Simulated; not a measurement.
The parent structure is ZnCu$_{2}$SnS$_{4}$ (space group I-4, No. 82; a = 5.468 Å, c = 10.935 Å). Axes: x, y, z lie along a, b, c of the conventional cell.

Structures relaxed with PBE (PAW; 420 eV plane waves; no SOC).

Base:

Simulated powder pattern, Cu Kα, λ = 1.54184 Å (kinematic, ideal powder, no thermal factors, no anomalous dispersion; the 14 strongest lines at most, above 2 %, up to 2θ = 90°):

| 2θ (°) | I/Imax (%) | hkl |
|---|---|---|
| 18.14 | 4.0 | (101) |
| 28.27 | 100 | (112) |
| 29.45 | 2.3 | (103) |
| 32.76 | 16 | (200) |
| 37.69 | 2.5 | (121) |
| 47.00 | 58 | (204) |
| 55.76 | 41 | (116) |
| 58.47 | 4.2 | (224) |
| 68.66 | 8.7 | (008) |
| 75.84 | 16 | (316) |
| 78.18 | 5.0 | (420) |
| 87.37 | 18 | (228) |

One thing is altered: the cell is stretched by 2.25 % along x with no lateral relaxation, atoms relaxed at fixed cell.

After the change:

Simulated powder pattern, Cu Kα, λ = 1.54184 Å (kinematic, ideal powder, no thermal factors, no anomalous dispersion; the 14 strongest lines at most, above 2 %, up to 2θ = 90°):

```csv
2θ (°),I/Imax (%),hkl
28.06,100,(1 -1 2)
32.01,5.4,(200)
32.76,10,(020)
46.46,40,(204)
47.00,19,(024)
54.67,14,(3 -1 2)
55.64,27,(116)
58.00,4.2,(2 -2 4)
66.94,3.1,(400)
68.66,5.7,(008)
74.92,11,(316)
75.74,5.1,(1 -3 6)
85.78,6.1,(4 -2 4)
86.97,12,(228)
```

The indices refer to the base's conventional cell; one index is shown for lines that coincide. The space group is now C2 (No. 5).

The cells carry an imposed strain or load. Stability against distortions was not tested. The final runs are not spin-polarised.
